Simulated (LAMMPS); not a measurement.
Symmetric tilt boundaries about [1-10] in SiC (zinc blende) at 0 K, each the lowest of many starting structures.

Model: classical force field (static), pair style gw, file SiC.gw (LAMMPS).

```csv
rotation (°),energy,Σ,excess volume,plane
26.5,2.27 J/m²,19,0.16 Å,(116)
38.9,1.64 J/m²,9,-0.08 Å,(114)
70.5,1.96 J/m²,3,0.55 Å,(112)
109,0.000 J/m²,3,0.00 Å,(111)
```

Caution (rows 26.5; 38.9; 70.5): the lowest energy was reached by under three starts, so a lower structure may have been missed.

Caution (row 109): this is the coherent twin, where every atom keeps its four neighbours and only the stacking changes. The potential is too short-ranged to see that change, so the zero is a limit of the model, not a measure of the real twin energy.

Caution: in zinc blende a boundary also has a polarity, which the axes of the two grains fix.
